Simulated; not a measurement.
Start from ZrGe (space group Pnma, No. 62; a = 7.102 Å, b = 3.915 Å, c = 5.409 Å; a cell from a computed database, its experimental status unchecked).

Structures relaxed with r2SCAN/PAW, spin-orbit coupling left out, earlier PAW set.

Base:

Simulated powder pattern, Cu Kα, λ = 1.54184 Å (kinematic, ideal powder, no thermal factors, no anomalous dispersion; the 10 strongest lines at most, above 2 %, up to 2θ = 90°):

```csv
2θ (°),I/Imax (%),hkl
30.88,37,(111)
34.08,100,(210)
35.52,72,(102)
38.04,95,(211)
41.64,33,(301)
42.57,94,(112)
46.38,44,(020)
54.38,29,(401)
59.75,31,(122)
74.20,23,(421)
```

After one change:

Simulated powder pattern, Cu Kα, λ = 1.54184 Å (kinematic, ideal powder, no thermal factors, no anomalous dispersion; the 10 strongest lines at most, above 2 %, up to 2θ = 90°):

```tsv
2θ (°)	I/Imax (%)
31.88	38
35.24	100
36.59	72
39.31	90
43.06	35
43.92	97
47.99	43
56.32	27
61.82	30
77.06	21
```

Question: Which of these changes matches the shifts?
(A) pressure 15 GPa
(B) pressure 3 GPa
(C) pressure 7 GPa
(D) pressure 50 GPa

Answer: A, pressure 15 GPa. Its volume per atom is 17.13 Å³ against 18.80 Å³, and its space group is Pnma (No. 62).

Load acts through the strain it causes; cell and atoms are relaxed under it. Stability against distortions was not tested. Competing high-pressure phases were not computed. All final runs are without spin polarisation.
